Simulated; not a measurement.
L1₂ (Cu3Au-type) Cu3Au, treated with r²SCANh (plane waves, PAW).

Run with plane-wave cutoff 520 eV, 8×8×8 k mesh, Fermi–Dirac smearing 0.05 eV, no spin polarisation, scalar-relativistic PAW data made under PBE.

Pressure at four volumes; x = ln(V/13.062 Å³). One pressure is withheld.

```tsv
V (Å³/atom)	x	P (GPa)
12.409	-0.0513	9.26
13.062	0.0000	0.16
13.388	0.0247	-3.45
13.715	0.0488	?
```

Problem. Pass a parabola P(x) through the three rows shown, estimate the bulk modulus and its pressure derivative near zero pressure, and predict the withheld pressure.

Solution. Slopes between the rows: (0.16 − (9.26))/(0.0000 − (-0.0513)) = -177.39 and (-3.45 − (0.16))/(0.0247 − (0.0000)) = -146.15 GPa. Their difference over the span 0.0760 is c = 31.24/0.0760 = 411.1 GPa, so P(x) = 9.26 + (-177.39)(x − (-0.0513)) + 411.1 (x − (-0.0513))(x − (0.0000)). At the middle row B = −dP/dx = −[-177.39 + 411.1 × 0.0513] = 156.3 GPa, and B′ = dB/dP = 2c/B = 5.3. At x = 0.0488 the parabola gives -6.49 GPa; the run gives -6.53 GPa. The Birch–Murnaghan fit to the energies at all volumes has B0 = 155 GPa and B′ = 5.1.

Note: the run has no spin polarisation, so it can have missed a magnetic state.

Spin–orbit coupling is not included; it can shift volumes and moduli of such heavy elements.
